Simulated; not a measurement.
Functionals compared on a constructed model of the (110) surface of bcc W, a pseudomorphic layer of Cr in the host's stacking (bottom of the slab: a bare face, its two planes held), in the program (plane waves, PAW). The structure was relaxed with PBE; the other rows are single points on it. Cutoff 420 eV.

Set-up: 7 atoms, 14.0 Å thick at the start with caps and adatoms (thin: gaps and levels are the slab's own); mesh 14x14x1; 0.1 eV smearing; dipole correction on; 2 atoms held, the rest relaxed; start symmetry kept, larger cells not searched; spin-polarised, no spin-orbit, no U. The starting moment vanished, so both rows are for a non-magnetic layer. With one Cr atom in the cell, antiferromagnetic order within the layer, the known ground state of Cr on W(110), could not form. It is one candidate, not shown to be the stable structure of the face. These notes are the PBE run's.

```
functional  work function of the top face (eV)  magnetic moment of the cell (μB)  rough cost of the single point
----------  ----------------------------------  --------------------------------  ------------------------------
PBE                                       4.28                              0.00                               –
RPBE                                      4.13                              0.00          roughly 5 core-minutes
```

The program is an electronic-structure code.
